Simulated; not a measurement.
Base system: BN (space group P6_3/mmc, No. 194; layered, stacked along the Cartesian z axis).

```yaml
crystal:
  lattice:
    - [2.50644, 0.00000, 0.00000]
    - [-1.25322, 2.17064, 0.00000]
    - [0.00000, 0.00000, 6.61468]
  atoms:
    - { symbol: B, position: [0.66667, 0.33333, 0.75000] }
    - { symbol: B, position: [0.33333, 0.66667, 0.25000] }
    - { symbol: N, position: [0.33333, 0.66667, 0.75000] }
    - { symbol: N, position: [0.66667, 0.33333, 0.25000] }
```

Cartesian axes are those of the cell as printed.

Computed with PBE-D3(BJ), no SOC.

Before the change:

```
Property               Result
-------------------  --------
Pressure             0.00 GPa
Band gap              4.24 eV
Smallest direct gap   4.64 eV
```

Perturbation: uniaxial strain ε_xx = −1.80 %, all other strain components held at zero, atoms relaxed at fixed cell.

Predict the new pressure.

The pressure (mean of the normal stresses, compression positive) goes from zero to 6.79 GPa.

Predict the new band gap.

The band gap decreases by 0.03 eV (4.24 eV → 4.21 eV).

Estimate the effect on the largest internal atomic displacement.

The largest internal atomic displacement is 0.017 Å.

What happens to the energy relative to the base?

The energy increases by 8.3 meV/atom.

Predict the new smallest direct gap.

The smallest direct gap grows by 0.07 eV, from 4.64 eV to 4.71 eV.

Whether these cells are dynamically stable was not tested.
